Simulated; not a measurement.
A 65-atom cell of Be on the B site + 1 H in zinc-blende BP, charge 0, off equilibrium (a step of a relaxation). These are PBE, PAW (plane waves to 420 eV) values and carry that method's errors. 2×2×2 shifted k-points, no spin polarisation. The relaxation began from host sites, with small random moves. Other starts of this defect can end lower.

```
65
Lattice="9.097 0.000 0.000 0.000 0.000 -9.097 0.000 9.097 0.000" Properties=species:S:1:pos:R:3 pbc="T T T"
Be    -0.044     0.052     0.035
B     -0.009     2.289    -2.290
B      2.299     2.295     0.011
B      2.327     0.048    -2.306
P      1.136     3.406    -1.133
P      1.125     1.144    -3.410
P      3.429     1.157    -1.118
P      3.408     3.418    -3.405
B     -0.004     4.542     0.013
B     -0.050     6.773    -2.296
B      2.302     6.794     0.041
B      2.267     4.547    -2.264
P      1.175     7.894    -1.148
P      1.121     5.658    -3.426
P      3.426     5.668    -1.117
P      3.446     7.979    -3.439
B     -0.004    -0.012    -4.547
B      0.011     2.286    -6.817
B      2.284     2.277    -4.545
B      2.290     0.019    -6.789
P      1.143     3.414    -5.678
P      1.195     1.171    -7.917
P      3.425     1.139    -5.678
P      3.429     3.420    -7.955
B     -0.005     4.535    -4.557
B     -0.005     6.801    -6.801
B      2.272     6.826    -4.542
B      2.281     4.549    -6.817
P      1.132     7.965    -5.685
P      1.133     5.678    -7.939
P      3.411     5.684    -5.677
P      3.420     7.967    -7.941
B      4.556     0.002    -0.002
B      4.553     2.282    -2.286
B      6.811     2.279    -0.010
B      6.808     0.001    -2.291
P      5.678     3.413    -1.136
P      5.684     1.141    -3.426
P      7.925     1.182    -1.193
P      7.957     3.412    -3.429
B      4.560     4.539     0.011
B      4.546     6.829    -2.263
B      6.797     6.801     0.021
B      6.813     4.536    -2.282
P      5.695     7.959    -1.131
P      5.677     5.686    -3.405
P      7.938     5.666    -1.119
P      7.950     7.962    -3.410
B      4.567     0.011    -4.564
B      4.559     2.270    -6.824
B      6.829     2.265    -4.565
B      6.820    -0.013    -6.821
P      5.689     3.406    -5.686
P      5.696     1.137    -7.959
P      7.964     1.133    -5.692
P      7.963     3.402    -7.957
B      4.550     4.547    -4.546
B      4.550     6.812    -6.813
B      6.816     6.812    -4.544
B      6.829     4.540    -6.820
P      5.687     7.954    -5.684
P      5.678     5.667    -7.951
P      7.957     5.670    -5.670
P      7.921     7.899    -7.925
H      1.972    -1.754    -2.175
```

Which atoms (counted from 1) feel the largest forces, and how much energy is released by the end of this relaxation?


```tsv
atom	Fx	Fy	Fz	size (eV/Å)
P13	-0.38	-0.31	0.62	0.79
H65	0.37	0.08	-0.62	0.73
P16	0.23	0.08	-0.10	0.26
B4	0.07	0.17	-0.18	0.25
P39	-0.24	-0.05	-0.02	0.25
```
Relaxation lowers the energy by 0.63 eV.
